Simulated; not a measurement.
Base system: Mg₂Si (space group Fm-3m, No. 225; a = 6.3644 Å). Axes: x, y, z lie along the cube axes.

(Cell as relaxed with PBE.)

Levels (PAW, earlier PAW set): PBE (420 eV, spin-orbit coupling left out); r2SCAN (500 eV, scalar-relativistic without spin-orbit coupling).

Each level relaxes its own structure.

```json
[
 {"base": "volume per atom", "PBE": "21.48 Å³", "r2SCAN": "21.23 Å³"},
 {"base": "lattice parameter a", "PBE": "6.364 Å", "r2SCAN": "6.340 Å"},
 {"base": "band gap", "PBE": "0.22 eV", "r2SCAN": "0.45 eV"}
]
```

Modification: biaxial strain −1.08 %, plane normal [111], relaxed out of plane (Cartesian); in-plane vectors clamped, the third vector and the atoms free.

| quantity | PBE | r2SCAN |
|---|---|---|
| mean in-plane stress (compression positive) | +1.4 GPa | … |
| out-of-plane strain | +0.48 % | … |
| valley order (the lowest conduction-band minima on the path, energy above the VBM, named in the base's zone) | X along [010] 0.15 eV; L along [1-1-1] 1.24 eV; L along [111] 1.39 eV | … |

Task: What does r2SCAN give?

Result: 
- mean in-plane stress (compression positive), r2SCAN: +1.6 GPa
- out-of-plane strain, r2SCAN: +0.44 %
- valley order (the lowest conduction-band minima on the path, energy above the VBM, named in the base's zone), r2SCAN: X along [010] 0.39 eV; L along [1-1-1] 1.76 eV

PBE's in-plane stress lies 0.2 GPa below r2SCAN's; PBE's out-of-plane strain lies 0.035 % above r2SCAN's; they order the valleys differently. Neither level is exact; r2SCAN is the comparison here, not a measurement.

Stability against distortions was not tested. The zero or small gap of Mg2Si can change with the level of theory.
